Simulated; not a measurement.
## Worked example: self-consistent single point of LaAl2 (Fd-3m, 6 atoms in the cell) in the unnamed code

Level of theory: PBEsol, PAW files made with PBE (plane waves; the unnamed code).

Input:

Unnamed-code input:
```yaml
# LaAl2
crystal:
  lattice:
    - [0.000000, 4.064465, 4.064465]
    - [4.064465, 0.000000, 4.064465]
    - [4.064465, 4.064465, 0.000000]
  atoms:
    - { symbol: La, position: [0.000000, 0.000000, 0.000000] }
    - { symbol: La, position: [0.250000, 0.250000, 0.250000] }
    - { symbol: Al, position: [0.625000, 0.625000, 0.625000] }
    - { symbol: Al, position: [0.125000, 0.625000, 0.625000] }
    - { symbol: Al, position: [0.625000, 0.625000, 0.125000] }
    - { symbol: Al, position: [0.625000, 0.125000, 0.625000] }
kpoints:
  mp_grid: { grid: [5, 5, 5] }
hamiltonian:
  xc: pbesol
  pseudopotentials: { paw: { folder: ./paw }, kind: paw }
scf:
  occupations: { method: gaussian, width: 0.272 }
output:
  forces: true
  eigenvalues: true
  stress: true
```

Output, abridged:

```
WARN basis.ecutwfc = 420 eV, the default
WARN dft: RAYON_NUM_THREADS=1 ignored (pool sized by the plan → 1); use --threads N
Pseudopotentials: kind: paw
Pseudopotential: La, paw, valence charge 11
Pseudopotential: Al, paw, valence charge 3
Crystal: 6 atoms, lattice volume = 134.289 Å³
Basis set: ecut = 420 eV, 2685 PW (Γ), exchange–correlation on 80×80×80 points (8 copies of the dense FFT grid, shifted against one another)
Bands: 23, of which v1, the nominal top of the filled ones, is band 17 counted from 1 (16 counted from 0)
Symmetry: 48 space group operations
Space group: Fd-3m (ITA 227), of the structure as read, at distance tolerance 5.1e-5 Å
k-points: 10 of 125
PAW frozen core: La, regenerated for the run's functional, and the local potential with it
PAW frozen core: Al, regenerated for the run's functional, and the local potential with it
Initial density: superposition of atomic densities (chi_scale 0.1, normalization cell, long waves kept (reshape's long-wave potential 0.00 eV rms))
Initial wavefunctions: pseudopotential atomic-orbital guess
Eigensolver: davidson
Functional: x = pbesol(κ = 0.804, μ = 0.12345679012345678), c = pbesol(β = 0.046)
SCF iter   1: F=—  HF=-14424.674960 eV  |F-HF|=—  |Δ(HF+E_count)|=         —  Δρ=2.28e-2  dr2=1.33e0  ethr=3.10e-3  ⟨swp⟩=6.0  Hψ=1179  notcnv=0
all-band conjugate gradients solve this SCF's bands
preconditioner: auto → Kerker (q_TF=auto, 2.170 Å⁻¹)
SCF iter   2: F=—  HF=-14424.379886 eV  |F-HF|=—  |Δ(HF+E_count)|=   2.95e-1  Δρ=1.44e-2  dr2=4.88e-1  ethr=3.10e-3  ⟨swp⟩=2.1  Hψ=345  notcnv=0  defer=1
SCF iter   3: F=—  HF=-14424.178371 eV  |F-HF|=—  |Δ(HF+E_count)|=   2.02e-1  Δρ=2.23e-3  dr2=6.24e-3  ethr=1.43e-3  ⟨swp⟩=3.0  Hψ=404  notcnv=0  defer=1
SCF iter   4: F=—  HF=-14424.176516 eV  |F-HF|=—  |Δ(HF+E_count)|=   1.85e-3  Δρ=4.95e-4  dr2=4.63e-4  ethr=1.84e-5  ⟨swp⟩=2.7  Hψ=425  notcnv=0  defer=1
SCF iter   5: F=—  HF=-14424.176364 eV  |F-HF|=—  |Δ(HF+E_count)|=   1.53e-4  Δρ=1.24e-4  dr2=1.88e-5  ethr=1.36e-6  ⟨swp⟩=2.9  Hψ=395  notcnv=0  defer=1
SCF iter   6: F=—  HF=-14424.176362 eV  |F-HF|=—  |Δ(HF+E_count)|=   1.58e-6  Δρ=1.49e-5  dr2=7.98e-7  ethr=5.52e-8  ⟨swp⟩=2.4  Hψ=409  notcnv=0  defer=1
SCF iter   7: F=-14424.176362 eV  HF=-14424.176362 eV  |F-HF|=1.62e-9  |Δ(HF+E_count)|=   1.59e-7  Δρ=3.03e-6  dr2=1.26e-8  ethr=2.94e-10  ⟨swp⟩=10.6  Hψ=1351  notcnv=0
SCF 1 converged in 7 iterations: F = -14424.176362 eV  dr2 = 1.26e-8
SCF converged after 7 iterations
Free energy (F): -14424.176362 eV
Harris-Foulkes:  -14424.176362 eV  (|F-HF|=1.62e-9)
Internal energy: -14424.038392 eV  (E = F + TS)
E sigma→0 (E₀):  -14424.107377 eV
Entropy (-TS):   -0.137970 eV (-22.995 meV/atom)
Fermi energy:    9.736826 eV
--- Per-component energies (eV) ---
  E_band       = -48.482763
  E_kinetic    = 462.160316
  E_local      = -721.005623  (includes V_loc(G=0)·N_el)
  E_nonlocal   = 217.908928
  E_hartree    = 280.888040
  E_xc         = -433.444598
  E_vxc        = -407.018689  (∫ρ·V_xc dr)
  E_paw        = -12484.478646  (= ΣΔE_a)
  E_vpaw       = -162.301686  (= ΣTr[D̂ρ^β])
  E_aug_tail   = -0.000011  (compensation charges beyond the density's cutoff)
  E_ewald      = -1746.481428
  E_core_change = 0.414629  (= ΣΔE_core)
  E_smearing   = -0.137970  (= −TS)
  E_closure    = 0.000000  (closes the sum)
  Σ components = -14424.176362   (vs F -14424.176362, Δ=0.00e0)
--- Forces (eV/Å), atoms counted from 1 ---
  atom   1  La     0.00000000    -0.00000000     0.00000000
   [... zero for the other atoms too ...]
  max |Σ_I F_I| component: 8.10e-18 eV/Å
--- Stress (GPa, compression-positive) ---
       -1.754984      -0.000000      -0.000000
       -0.000000      -1.754984       0.000000
        0.000000      -0.000000      -1.754984
  P = ⅓ Tr σ = -1.7550 GPa (-17.550 kbar)
  The stress holds the Pulay correction. Without it, at fixed plane waves, as pw.x and ABINIT print it: P = -1.7719 GPa
--- Band table (eV; the first three rows and the last of 10) ---
  k-point 0: bands = ["-22.8191", "-22.5491", "-6.8102", "-6.8102", "-6.8102", "-6.2140", "-6.2140", "-6.2140", "1.2585", "6.2869", "6.8300", "6.8300", "6.8300", "7.3954", "7.3954", "7.8039", "7.8039", "7.8039", "10.9439", "11.6148", "11.6148", [...]
  k-point 1: bands = ["-22.8006", "-22.5682", "-6.8457", "-6.8457", "-6.8350", "-6.2095", "-6.1758", "-6.1758", "1.5820", "5.1019", "6.2857", "6.2857", "7.0727", "7.8695", "7.8695", "8.3979", "8.3979", "8.5848", "11.2866", "11.3371", "11.3371", [...]
  k-point 2: bands = ["-22.7614", "-22.6085", "-6.8956", "-6.8956", "-6.8866", "-6.1853", "-6.1217", "-6.1217", "2.3357", "3.8482", "5.9431", "5.9431", "6.9225", "8.0847", "8.0847", "9.6321", "9.6321", "9.8647", "10.9621", "10.9736", "10.9736", [...]
  k-point 9: bands = ["-22.7189", "-22.6515", "-7.0231", "-6.9781", "-6.6335", "-6.4224", "-6.0439", "-6.0151", "2.7520", "3.4349", "5.6400", "6.0069", "7.8838", "8.0743", "8.4386", "9.1384", "9.5253", "10.3714", "10.3850", "10.4045", "11.0805", [...]
```

The run converged in 7 iterations.

The starting cell comes from a database of computed structures (which also holds hypothetical and non-ambient phases and stackings), without a prior relaxation at this level. The unnamed code's pressure includes its estimate of the finite-basis (Pulay) stress.
